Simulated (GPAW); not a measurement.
## Convergence study of the plane-wave cutoff for GdN (I4mm, 2 atoms in the cell)

```
GdN
1.0
    0.00000     2.50245     2.50245
    2.50245     0.00000     2.50245
    2.50245     2.50245     0.00000
Gd N
1 1
Direct
  0.00999   0.00999   0.99001
  0.50000   0.50000   0.50000
```
Moments meant for the start (each program seeds them in its own way; μB, in the order of the atoms Gd N): 7.0 0.0.

Computed with PBE, GPAW PAW datasets PBE (gpaw-data 1.0.1) (plane waves; GPAW).

Base settings: spinpol = true; mode = pw; ecut = 900 eV; xc = PBE; kpts = 3 3 3; mesh shift (steps) = 0 0 0; occupations.name = fermi-dirac; occupations.width = 0.01 eV; nbands = -8; convergence.bands = -6.

Moved along: nbands, convergence.bands.

The second cell is the first with its lattice scaled by 0.98.

The mesh stays at the base's, so the ladder's end is converged at best in this setting alone.

Only quantities that move along the ladder and can be compared are tabulated.

The count of work is k-points × plane waves × bands × iterations; it is no time. Core times come from one kind of shared machine, to one figure; runs under 30 s give none.

The starting cell has typed, rounded lattice constants, without a prior relaxation at this level. Its lattice was rescaled by up to half a per cent. One atom was moved a little off its site on purpose. With one magnetic atom in the cell only a parallel order is possible. With U or open f shells several self-consistent states can exist. The f electrons are in the valence without U or exact exchange, which can misplace them near the Fermi level. Spin-orbit terms, which matter for f shells, are left out. Without a gap this mesh is coarse (it stands for a supercell whose shortest vector is 11 Å).

| ecut | free energy less the last step's (meV/atom) | energy of the compressed cell less the first (meV/atom) | pressure (GPa) | largest difference of a force vector from the last step's (eV/Å) | count of work / last | core time / last (rough) |
|---|---|---|---|---|---|---|
| 315 eV | 2301.56 | 85.14 | -46.22 | 0.092 | 0.045 | – |
| 360 eV | 1449.30 | 75.45 | -37.06 | 0.041 | 0.066 | – |
| 405 eV | 944.84 | 22.92 | -29.26 | 0.043 | 0.069 | – |
| 450 eV | 573.63 | 18.27 | -21.34 | 0.013 | 0.090 | – |
| 495 eV | 326.83 | 23.84 | -14.17 | 0.019 | 0.100 | – |
| 540 eV | 199.98 | 17.56 | -9.65 | 0.014 | 0.11 | – |
| 630 eV | 70.60 | 19.72 | -4.91 | 0.003 | 0.16 | – |
| 720 eV | 24.49 | 16.85 | -2.96 | 0.005 | 0.20 | – |
| 810 eV | 9.09 | 17.61 | -1.92 | 0.006 | 0.24 | 0.2 |
| 900 eV | 5.71 | 17.35 | -1.68 | 0.015 | 0.28 | 0.2 |
| 990 eV | 3.95 | 17.38 | -1.70 | 0.021 | 0.31 | 0.3 |
| 1080 eV | 2.48 | 17.40 | -1.65 | 0.022 | 0.36 | 0.3 |
| 1215 eV | 1.57 | 17.39 | -1.56 | 0.018 | 0.43 | 0.2 |
| 1350 eV | 1.07 | 17.39 | -1.58 | 0.018 | 0.50 | 0.3 |
| 1575 eV | 0.32 | 17.40 | -1.50 | 0.001 | 0.63 | 0.3 |
| 1800 eV | 0.16 | 17.40 | -1.51 | 0.000 | 0.77 | 0.4 |
| 2160 eV | 0.00 | 17.39 | -1.50 | 0.000 | 1.0 | 1 |

Coarsest ecut that holds the forces within 0.005 eV/Å of the last step, with all finer ones: 1575 eV, at about 0.3 of the last step's time; the step before is off by 0.018 eV/Å.

Coarsest ecut that holds the pressure within 1 GPa of the last step, with all finer ones: 810 eV, at 0.24 of the last step's count of work and about 0.2 of the last step's time; the step before is off by 1.5 GPa.

Coarsest ecut that holds the energy of the compressed cell less the first within 1 meV/atom of the last step, with all finer ones: 720 eV, at 0.20 of the last step's count of work; the step before is off by 2.3 meV/atom.

The energy difference between the two cells stays within 1 meV/atom of the last step's from 720 eV on, the total only from 1575 eV on: much of the error is common to both cells and cancels.

At the lowest cutoff the pressure lies 44.7 GPa under the last step's, the usual sign of Pulay stress in an incomplete plane-wave basis.
